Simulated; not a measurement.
**Nb: response to strain**

The parent structure is Nb in the bcc (W type) structure (space group Im-3m, No. 229; a = 3.304 Å; relaxed with 0.1 eV smearing). Axes: x, y, z lie along the cube axes.

Strains are applied to the cell and any free atomic positions relax; under biaxial strain the out-of-plane vector relaxes too.

Computed with r2SCAN, no spin-orbit coupling.

Notes on the quantities. energy relative to the base: free energy F; pressure: mean of the normal stresses, compression positive.

```tsv
variant	ratio −ε⊥/ε∥	energy relative to the base	shortest interatomic distance	pressure
base	–	0 meV/atom	2.862 Å	0.0 GPa
biaxial strain +0.50 %, plane normal [001], relaxed out of plane	–	+0.7 meV/atom	2.866 Å	-0.8 GPa
biaxial strain +1.00 %, plane normal [001], relaxed out of plane	1.11	+2.6 meV/atom	2.870 Å	-1.5 GPa
biaxial strain +1.50 %, plane normal [001], relaxed out of plane	1.12	+5.6 meV/atom	2.875 Å	-2.1 GPa
biaxial strain +2.00 %, plane normal [001], relaxed out of plane	1.14	___	2.879 Å	-2.7 GPa
biaxial strain +2.50 %, plane normal [001], relaxed out of plane	1.15	+15 meV/atom	2.883 Å	-3.2 GPa
biaxial strain +3.00 %, plane normal [001], relaxed out of plane	___	+20 meV/atom	2.887 Å	-3.7 GPa
```

### Question
Complete the table.

### Answer

- biaxial strain +2.00 %, plane normal [001], relaxed out of plane, energy relative to the base: +9.6 meV/atom
- biaxial strain +3.00 %, plane normal [001], relaxed out of plane, ratio −ε⊥/ε∥: 1.16

Whether these cells are dynamically stable was not tested. The final runs are not spin-polarised.
